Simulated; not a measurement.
**Input and output of a self-consistent single point for RbSr₃ (I4/mmm, 4 atoms in the cell) (unnamed code)**

Method of the run: PBEsol, PAW files made with PBE (plane waves; the unnamed code).

This input was run:

Unnamed-code input:
```yaml
crystal:
  lattice:
    - [-3.09065000, 3.09065000, 6.37600500]
    - [3.09065000, -3.09065000, 6.37600500]
    - [3.09065000, 3.09065000, -6.37600500]
  atoms:
    - { symbol: Rb, position: [0.00000000, 0.00000000, 0.00000000] }
    - { symbol: Sr, position: [0.75000000, 0.25000000, 0.50000000] }
    - { symbol: Sr, position: [0.25000000, 0.75000000, 0.50000000] }
    - { symbol: Sr, position: [0.50000000, 0.50000000, 0.00000000] }
basis:
  ecutwfc: 420.0
kpoints:
  mp_grid: { grid: [5, 5, 5] }
hamiltonian:
  xc: pbesol
  pseudopotentials: { paw: { folder: ./paw }, kind: paw }
scf:
  occupations: { method: fermi_dirac, width: 0.1 }
output:
  forces: true
  eigenvalues: true
  stress: true
```

Log, with long lists cut:

```
WARN dft: RAYON_NUM_THREADS=1 ignored (pool sized by the plan → 1); use --threads N
Pseudopotentials: kind: paw
Pseudopotential: Rb, paw, valence charge 9
Pseudopotential: Sr, paw, valence charge 10
Crystal: 4 atoms, lattice volume = 243.617 Å³
Basis set: ecut = 420 eV, 4765 PW (Γ), exchange–correlation on 108×108×108 points (8 copies of the dense FFT grid, shifted against one another)
Bands: 24, of which v1, the nominal top of the filled ones, is band 20 counted from 1 (19 counted from 0)
Symmetry: 16 space group operations
Space group: I4/mmm (ITA 139), of the structure as read, at distance tolerance 6.2e-5 Å
k-points: 18 of 125
PAW frozen core: Rb, regenerated for the run's functional, and the local potential with it
PAW frozen core: Sr, regenerated for the run's functional, and the local potential with it
Initial density: superposition of atomic densities (chi_scale 0.1, normalization cell, long waves kept (reshape's long-wave potential 0.00 eV rms))
Initial wavefunctions: pseudopotential atomic-orbital guess
Eigensolver: davidson
Functional: x = pbesol(κ = 0.804, μ = 0.12345679012345678), c = pbesol(β = 0.046)
SCF iter   1: F=—  HF=-13693.225984 eV  |F-HF|=—  |Δ(HF+E_count)|=         —  Δρ=4.07e-3  dr2=7.59e-2  ethr=3.10e-3  ⟨swp⟩=10.4  Hψ=2486  notcnv=0
all-band conjugate gradients solve this SCF's bands
preconditioner: auto → Kerker (q_TF=auto, 2.010 Å⁻¹)
SCF iter   2: F=—  HF=-13693.230122 eV  |F-HF|=—  |Δ(HF+E_count)|=   4.14e-3  Δρ=2.75e-3  dr2=4.01e-2  ethr=1.95e-4  ⟨swp⟩=1.8  Hψ=614  notcnv=0
SCF iter   3: F=—  HF=-13693.230956 eV  |F-HF|=—  |Δ(HF+E_count)|=   8.35e-4  Δρ=7.41e-4  dr2=2.47e-3  ethr=1.03e-4  ⟨swp⟩=2.8  Hψ=737  notcnv=0
SCF iter   4: F=—  HF=-13693.230554 eV  |F-HF|=—  |Δ(HF+E_count)|=   4.03e-4  Δρ=1.98e-4  dr2=1.08e-4  ethr=6.32e-6  ⟨swp⟩=2.9  Hψ=892  notcnv=0
SCF iter   5: F=—  HF=-13693.230534 eV  |F-HF|=—  |Δ(HF+E_count)|=   2.00e-5  Δρ=5.19e-5  dr2=1.91e-5  ethr=2.77e-7  ⟨swp⟩=2.2  Hψ=796  notcnv=0
SCF iter   6: F=—  HF=-13693.230642 eV  |F-HF|=—  |Δ(HF+E_count)|=   1.08e-4  Δρ=1.90e-5  dr2=1.74e-6  ethr=4.89e-8  ⟨swp⟩=2.2  Hψ=552  notcnv=0
SCF iter   7: F=—  HF=-13693.230642 eV  |F-HF|=—  |Δ(HF+E_count)|=   3.75e-7  Δρ=4.52e-6  dr2=1.01e-7  ethr=2.56e-10  ⟨swp⟩=7.2  Hψ=2658  notcnv=0
SCF iter   8: F=-13693.230642 eV  HF=-13693.230642 eV  |F-HF|=2.92e-9  |Δ(HF+E_count)|=   1.74e-8  Δρ=1.08e-6  dr2=8.15e-9  ethr=2.56e-10  ⟨swp⟩=5.1  Hψ=1584  notcnv=0
SCF 1 converged in 8 iterations: F = -13693.230642 eV  dr2 = 8.15e-9
SCF converged after 8 iterations
Free energy (F): -13693.230642 eV
Harris-Foulkes:  -13693.230642 eV  (|F-HF|=2.92e-9)
Internal energy: -13693.079126 eV  (E = F + TS)
E sigma→0 (E₀):  -13693.154884 eV
Entropy (-TS):   -0.151516 eV (-37.879 meV/atom)
Fermi energy:    4.142850 eV
--- Per-component energies (eV) ---
  E_band       = -534.317578
  E_kinetic    = 863.961236
  E_local      = -3085.570368  (includes V_loc(G=0)·N_el)
  E_nonlocal   = 896.503511
  E_hartree    = 772.114139
  E_xc         = -634.591681
  E_vxc        = -582.174537  (∫ρ·V_xc dr)
  E_paw        = -10494.304192  (= ΣΔE_a)
  E_vpaw       = -171.266538  (= ΣTr[D̂ρ^β])
  E_aug_tail   = -0.000065  (compensation charges beyond the density's cutoff)
  E_ewald      = -2011.718421
  E_core_change = 0.526715  (= ΣΔE_core)
  E_smearing   = -0.151516  (= −TS)
  E_closure    = 0.000000  (closes the sum)
  Σ components = -13693.230642   (vs F -13693.230642, Δ=0.00e0)
--- Forces (eV/Å), atoms counted from 1 ---
  atom   1  Rb     0.00000000     0.00000000     0.00000000
   [... zero for the other atoms too ...]
  max |Σ_I F_I| component: 6.94e-18 eV/Å
--- Stress (GPa, compression-positive) ---
       -0.401675       0.000000       0.000000
        0.000000      -0.401675       0.000000
        0.000000      -0.000000      -0.556714
  P = ⅓ Tr σ = -0.4534 GPa (-4.534 kbar)
  The stress holds the Pulay correction. Without it, at fixed plane waves, as pw.x and ABINIT print it: P = -0.4548 GPa
--- Band table (eV; the first three rows and the last of 18) ---
  k-point 0: bands = ["-32.7104", "-32.6954", "-32.6899", "-23.7978", "-14.7219", "-14.7056", "-14.7056", "-14.7004", "-14.7004", "-14.6761", "-14.6263", "-14.6258", "-14.6258", "-7.9381", "-7.9381", "-7.9357", "0.8919", "3.7651", "4.2964", [...]
  k-point 1: bands = ["-32.7100", "-32.6947", "-32.6910", "-23.7978", "-14.7215", "-14.7169", "-14.7059", "-14.6985", "-14.6737", "-14.6670", "-14.6536", "-14.6287", "-14.6244", "-7.9428", "-7.9400", "-7.9356", "1.2913", "4.0822", "4.1222", [...]
  k-point 2: bands = ["-32.7095", "-32.6934", "-32.6928", "-23.7977", "-14.7299", "-14.7269", "-14.7075", "-14.6975", "-14.6862", "-14.6569", "-14.6360", "-14.6300", "-14.6227", "-7.9458", "-7.9431", "-7.9356", "2.3509", "3.2720", "3.4862", [...]
  k-point 17: bands = ["-32.7094", "-32.6958", "-32.6905", "-23.7978", "-14.7244", "-14.7227", "-14.6919", "-14.6780", "-14.6730", "-14.6708", "-14.6643", "-14.6360", "-14.6281", "-7.9411", "-7.9386", "-7.9381", "2.0412", "2.3340", "3.4670", [...]
```

The run converged in 8 iterations.

The starting cell comes from a database of computed structures (which also holds hypothetical and non-ambient phases and stackings), without a prior relaxation at this level. The unnamed code's pressure includes its estimate of the finite-basis (Pulay) stress.
